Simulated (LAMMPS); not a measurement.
Consider a symmetric tilt boundary about [001] in Pt (fcc), boundary plane (720) of one grain on (7-20) of the other (0 K).

Method: classical force field (static), pair style eam, the elements' _u3.eam files (universal-3 set of Foiles, Baskes and Daw) (LAMMPS).

- boundary energy (lowest found) = 0.976 J/m²
- excess volume = 0.13 Å
- Σ = 53
- rotation about the axis = 31.89 °
- disorientation (full cubic symmetry) = 31.89 °
- largest excess energy of an atom = 0.33 eV
- lattice constant at 0 K = 3.920 Å
- cost = roughly 40 core-seconds

Potential: the _u3.eam files of the LAMMPS distribution; the Cu file's header cites Foiles et al, Phys Rev B, 33, 7983 (1986).

Caution: the lowest energy was reached by 1 of 60 starts, so a lower structure may have been missed.
